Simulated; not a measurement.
Y, alloy series

The parent structure is Y in the hcp (Mg type) structure (space group P6_3/mmc, No. 194; a = 3.6826 Å, c = 5.6985 Å).

The other end (x = 1) is Rb in the hcp (Mg type) structure (space group P6_3/mmc, No. 194; a model cell, its experimental status unchecked): 95.54 Å³/atom, gap zero; this end may not be an ambient phase.

Rb replaces a fraction x of Y; each row is one arrangement (x, atoms in the cell, starting space group or random), fully relaxed.

Method: r2SCAN (plane waves to 500 eV, PAW, without spin-orbit coupling).

Notes on the quantities. mixing energy: to 0.01 eV only: unlike meshes or grids; against an end that may be hypothetical.

```csv
variant,mixing energy,shortest interatomic distance
base,–,3.555 Å
"x(Rb) = 0.375, 8 atoms, Pmm2",+0.65 eV/atom,3.425 Å
"x(Rb) = 0.5, 6 atoms, Amm2",+0.69 eV/atom,3.282 Å
"x(Rb) = 0.625, 8 atoms, Pmm2",+0.55 eV/atom,3.594 Å
"x(Rb) = 0.75, 8 atoms, P2/m",+0.46 eV/atom,3.277 Å
```

These are small ordered cells, not random alloys; other orderings at the same x differ. No phonon test of stability was made. The final runs are not spin-polarised. Rb3Y5, RbY, Rb5Y3 and Rb3Y have a high density of states at the Fermi level and may be magnetic at this level. Under x(Rb) = 0.5, 6 atoms, Amm2, x(Rb) = 0.625, 8 atoms, Pmm2 and x(Rb) = 0.75, 8 atoms, P2/m the cell changed shape so far that it is another structure. This is not the structure that Rb has at room temperature and ambient pressure.

The program is an electronic-structure code.
